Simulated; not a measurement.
Antifluorite Na2O, treated with PBEsol-D3(BJ) (plane waves, PAW).

Numerical settings: plane-wave cutoff 520 eV, 10×10×10 k mesh, Fermi–Dirac smearing 0.01 eV, scalar-relativistic PAW data made under PBE.

The cell is scaled about its equilibrium volume:

```tsv
V (Å³/atom)	P (GPa)	direct gap at Γ (eV)	smallest gap on the k mesh (eV)
12.485	3.92	2.459	2.444
12.751	2.47	2.367	2.355
13.016	1.17	2.280	2.270
13.282	0.00	2.197	2.187
13.548	-1.05	2.117	2.108
13.813	-1.99	2.040	2.033
14.079	-2.83	1.967	1.960
```

A straight line through the gaps at Γ against ln V gives a volume deformation potential dE_g(Γ)/d ln V of -4.1 eV: the gap at Γ widens under compression.
